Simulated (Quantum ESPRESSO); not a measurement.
## Worked example: self-consistent single point of PbO (P1, 4 atoms in the cell) in Quantum ESPRESSO

Computed with LDA (PZ), GBRV 1.5 ultrasoft (LDA) pseudopotentials (plane waves; Quantum ESPRESSO).

This input was run:

```fortran
&control
 calculation = 'scf',
 outdir = './tmp',
 pseudo_dir = './',
 tprnfor = .true.,
 tstress = .true.,
/
&system
 ibrav = 0,
 nat = 4,
 ntyp = 2,
 ecutwfc = 40,
 ecutrho = 200,
 occupations = 'smearing',
 smearing = 'fermi-dirac',
 degauss = 0.0036749,
/
&electrons
 conv_thr = 1.0e-11,
/
ATOMIC_SPECIES
Pb   207.2000  pb_lda_v1.uspp.F.UPF
O     15.9990  o_lda_v1.2.uspp.F.UPF
CELL_PARAMETERS angstrom
   3.9995100000     0.0000000000     0.0000000000
   0.0000000000     3.9995100000     0.0000000000
   0.0000000000     0.0000000000     5.2598200000
ATOMIC_POSITIONS alat
Pb    0.4788910000   -0.0223590000    0.2728865911
Pb    0.0023510000    0.5314220000    1.0367310102
O     0.5088100000    0.4848040000    0.0041912750
O     0.0099470000    0.0061330000    0.0013072254
K_POINTS automatic
7 7 5  0 0 0
```

Output (repeated stretches shortened):

```
     G-vector sticks info
     --------------------
     sticks:   dense  smooth     PW     G-vecs:    dense   smooth      PW
     Sum         901     725    221                27017    19413    3153

     bravais-lattice index     =            0
     lattice parameter (alat)  =       7.5580  a.u.
     unit-cell volume          =     567.7813 (a.u.)^3
     number of atoms/cell      =            4
     number of atomic types    =            2
     number of electrons       =        40.00
     number of Kohn-Sham states=           24
     kinetic-energy cutoff     =      40.0000  Ry
     charge density cutoff     =     200.0000  Ry
     scf convergence threshold =      1.0E-11
     mixing beta               =       0.7000
     number of iterations used =            8  plain     mixing
     Exchange-correlation= SLA  PZ   NOGX NOGC
                           (   1   1   0   0   0   0   0)

     crystal axes: (cart. coord. in units of alat)
               a(1) = (   1.000000   0.000000   0.000000 )
               a(2) = (   0.000000   1.000000   0.000000 )
               a(3) = (   0.000000   0.000000   1.315116 )

     reciprocal axes: (cart. coord. in units 2 pi/alat)
               b(1) = (  1.000000  0.000000  0.000000 )
               b(2) = (  0.000000  1.000000  0.000000 )
               b(3) = (  0.000000  0.000000  0.760389 )

     ./pb_lda_v1.uspp.F.UPF
     Pseudo is Ultrasoft + core correction, Zval = 14.0
     Using radial grid of  899 points,  6 beta functions with:
     Q(r) pseudized with  6 coefficients,  rinner =    1.000   1.000   1.000
                                                       1.000   1.000

     ./o_lda_v1.2.uspp.F.UPF
     Pseudo is Ultrasoft + core correction, Zval =  6.0
     Using radial grid of  737 points,  5 beta functions with:
     Q(r) pseudized with  8 coefficients,  rinner =    0.900   0.900   0.900
                                                       0.900   0.900

     atomic species   valence    mass     pseudopotential
     Pb               14.00   207.20000     Pb( 1.00)
     O                 6.00    15.99900     O ( 1.00)

     No symmetry found

   Cartesian axes

     site n.     atom                  positions (alat units)
         1        Pb     tau(   1) = (   0.4788910  -0.0223590   0.2728866  )
         2        Pb     tau(   2) = (   0.0023510   0.5314220   1.0367310  )
         3        O      tau(   3) = (   0.5088100   0.4848040   0.0041913  )
         4        O      tau(   4) = (   0.0099470   0.0061330   0.0013072  )

     number of k points=   123  Fermi-Dirac smearing, width (Ry)=  0.0037

     Number of k-points >= 100: set verbosity='high' to print them.

     Dense  grid:    27017 G-vectors     FFT dimensions: (  36,  36,  45)

     Smooth grid:    19413 G-vectors     FFT dimensions: (  32,  32,  45)

     Initial potential from superposition of free atoms

     starting charge      39.9964, renormalised to      40.0000

     negative rho (up, down):  3.227E-02 0.000E+00

     Self-consistent Calculation

     iteration #  1     ecut=    40.00 Ry     beta= 0.70
     Davidson diagonalization with overlap
     ethr =  1.00E-02,  avg # of iterations =  2.1

     negative rho (up, down):  2.979E-02 0.000E+00

     total energy              =    -391.88614319 Ry
     estimated scf accuracy    <       1.35473998 Ry

     iteration #  2     ecut=    40.00 Ry     beta= 0.70
     Davidson diagonalization with overlap
     ethr =  3.39E-03,  avg # of iterations =  4.0

     negative rho (up, down):  3.214E-02 0.000E+00

     total energy              =    -391.25759752 Ry
     estimated scf accuracy    <       7.79401662 Ry

     iteration #  3     ecut=    40.00 Ry     beta= 0.70
     Davidson diagonalization with overlap
     ethr =  3.39E-03,  avg # of iterations =  3.0

     negative rho (up, down):  3.202E-02 0.000E+00

     total energy              =    -392.65173123 Ry
     estimated scf accuracy    <       0.08793824 Ry

   [... 12 blocks of this kind left out ...]

     iteration # 16     ecut=    40.00 Ry     beta= 0.70
     Davidson diagonalization with overlap
     ethr =  2.09E-13,  avg # of iterations =  4.5

     negative rho (up, down):  3.214E-02 0.000E+00

     total energy              =    -392.64946664 Ry
     estimated scf accuracy    <          1.5E-11 Ry

     iteration # 17     ecut=    40.00 Ry     beta= 0.70
     Davidson diagonalization with overlap
     ethr =  1.00E-13,  avg # of iterations =  2.0

     negative rho (up, down):  3.214E-02 0.000E+00

     End of self-consistent calculation

     Number of k-points >= 100: set verbosity='high' to print the bands.

     the Fermi energy is     8.4006 ev

!    total energy              =    -392.64946664 Ry
     estimated scf accuracy    <          7.0E-12 Ry
     smearing contrib. (-TS)   =      -0.00000000 Ry
     internal energy E=F+TS    =    -392.64946664 Ry

     The total energy is F=E-TS. E is the sum of the following terms:
     one-electron contribution =    -136.21794661 Ry
     hartree contribution      =      96.30583160 Ry
     xc contribution           =    -140.72972829 Ry
     ewald contribution        =    -212.00762334 Ry

     convergence has been achieved in  17 iterations

     negative rho (up, down):  3.214E-02 0.000E+00

     Forces acting on atoms (cartesian axes, Ry/au):

     atom    1 type  1   force =     0.02863114    0.01800185    0.05364023
     atom    2 type  1   force =    -0.00179396   -0.03060650   -0.03499763
     atom    3 type  2   force =    -0.00451399    0.00799498   -0.01092727
     atom    4 type  2   force =    -0.02232319    0.00460967   -0.00771533

     Total force =     0.083479     Total SCF correction =     0.000020

     negative rho (up, down):  3.214E-02 0.000E+00
          total   stress  (Ry/bohr**3)                   (kbar)     P=       17.37
   0.00007356   0.00000548   0.00010781           10.82        0.81       15.86
   0.00000548   0.00007131   0.00017004            0.81       10.49       25.01
   0.00010781   0.00017004   0.00020942           15.86       25.01       30.81

   JOB DONE.
```

The run converged in 17 iterations.

The starting cell comes from a database of computed structures (which also holds hypothetical and non-ambient phases and stackings), without a prior relaxation at this level. Its atoms were displaced at random from the sites of space group no. 129. Forces in this geometry exceed 1 eV/Å.

Cost on one core of a shared machine: roughly 3 min.
